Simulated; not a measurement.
**Worked sum: formation energy of the neutral O_P + Zn_Ga in GaP (zinc blende, F-43m)**

This concerns the formation energy of the neutral O_P + Zn_Ga in GaP (zinc blende, F-43m). Reaction: Zn (hcp) + 108 GaP (zinc blende) + 1/2 O2 (gas) → cell A + P (black phosphorus) + Ga (Cmce).

A: a supercell of 216 sites of GaP (zinc blende, F-43m) with O on a P site (3 Ga at 2.02 Å); Zn on a Ga site (3 P at 2.30 Å); the closest two of these centres are 3.0 Å apart; spin state with PBE: run without spin.

Method: PAW, neutral cells at 0 K with nuclei at rest, on structures from PBE+D3(BJ). The program runs with its default PAW set. Other levels take these structures. The lattices are those relaxed with PBE+D3(BJ), so at other levels the solids can be strained. Larger cells are relaxed from a start prepared with the learned potential CHGNet till forces fall under 0.03 eV/Å, which some starts already meet. A dispersion term (D3(BJ), or D4 for r2SCAN) was computed beside these levels and is taken off wherever the name lacks it. Space groups of crystals are read within 0.01 Å. Mesh and cell size may move defect energies by 0.1 eV or more. The value holds for the reservoirs listed; other chemical potentials shift it. Elemental Ga and P can't both be in equilibrium with GaP, and O2 gas would oxidise it, so this is the energy of the reaction as written, not a formation energy at equilibrium, and its sign doesn't tell whether the defect forms by itself. Giving the removed Ga and P back as GaP would lower it. Cell A has symmetry R3m within 0.02 Å and got no random move, so less symmetric positions, which may lie lower, weren't tried.

Total energies of the cells in eV, at zero smearing width. They compare only within one column; the weights balance every element.

| cell | atoms | weight | PBE |
|---|---|---|---|
| A: GaP:O_P + Zn_Ga | 216 | +1 | -489615.61796 |
| P (black phosphorus) | 4 | +1/4 | -3022.56607 |
| Ga (Cmce) | 4 | +1/4 | -15132.05586 |
| Zn (hcp) | 2 | −1/2 | -6638.03352 |
| GaP (zinc blende) | 216 | −1 | -490269.17141 |
| O2 (gas) | 2 | −1/2 | -1129.93688 |

PBE: (-489615.61796) + 1/4 × (-3022.56607) + 1/4 × (-15132.05586) − 1/2 × (-6638.03352) − (-490269.17141) − 1/2 × (-1129.93688) = -1.117 eV.
